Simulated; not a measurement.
Sn, response to strain

Consider Sn (space group I4_1/amd, No. 141; a = 5.949 Å, c = 3.214 Å; relaxed with 0.1 eV smearing). Axes: x, y, z lie along a, b, c of the conventional cell.

Strains are applied to the cell and any free atomic positions relax; under biaxial strain the out-of-plane vector relaxes too; under stress the whole cell relaxes.

Computed with PBE (plane waves to 420 eV, PAW, no spin-orbit coupling).

Notes on the quantities. energy relative to the base: free energy F; pressure: mean of the normal stresses, compression positive.

```csv
change,energy relative to the base,pressure,space group,volume per atom
base,0 meV/atom,0.0 GPa,I4_1/amd (No. 141),28.44 Å³
"biaxial strain −4.86 %, plane normal [001], relaxed out of plane",+44 meV/atom,3.5 GPa,I4_1/amd (No. 141),27.00 Å³
"biaxial strain −0.69 %, plane normal [001], relaxed out of plane",+0.8 meV/atom,0.5 GPa,I4_1/amd (No. 141),28.16 Å³
"biaxial strain −0.45 %, plane normal [001], relaxed out of plane",+0.3 meV/atom,0.4 GPa,I4_1/amd (No. 141),28.23 Å³
"biaxial strain +1.04 %, plane normal [001], relaxed out of plane",+1.8 meV/atom,-0.5 GPa,I4_1/amd (No. 141),28.78 Å³
uniaxial strain ε_yy = −2.88 %,+4.3 meV/atom,1.5 GPa,Imma (No. 74),27.62 Å³
uniaxial strain ε_yy = −0.50 %,+0.1 meV/atom,0.2 GPa,Imma (No. 74),28.30 Å³
uniaxial strain ε_zz = +2.94 %,+5.6 meV/atom,-1.2 GPa,I4_1/amd (No. 141),29.27 Å³
tensor shear ε_xz = −0.96 %,+0.6 meV/atom,0.0 GPa,C2/m (No. 12),28.44 Å³
"uniaxial stress, 2 GPa compression along z",+4.0 meV/atom,–,I4_1/amd (No. 141),28.08 Å³
```

A biaxial case was relaxed in a doubled cell and then solved in the primitive one. Beyond what the load breaks, stability against distortions was not tested.

The program is a first-principles code.
